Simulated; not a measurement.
Take TiAl (space group P4/mmm, No. 123; a = 2.824 Å, c = 4.075 Å; relaxed with 0.1 eV smearing) as the base. Axes: x, y, z lie along a, b, c of the conventional cell.

Level of theory: PBE (PAW, spin-orbit coupling left out), earlier PAW set.

Base values:

The pressure is 0.0 GPa and the shortest interatomic distance is 2.824 Å.

It is then changed as follows: the cell is stretched by 4.86 % along y with no lateral relaxation; the atoms relax in the strained cell.

**Question.** Estimate the effect on the energy relative to the base, pressure and shortest interatomic distance.

**Answer.** The energy rises by 21 meV/atom; the pressure (mean of the normal stresses, compression positive) goes from zero to -4.8 GPa; the shortest interatomic distance remains 2.824 Å.

No phonon test of stability was made. The final runs are not spin-polarised.
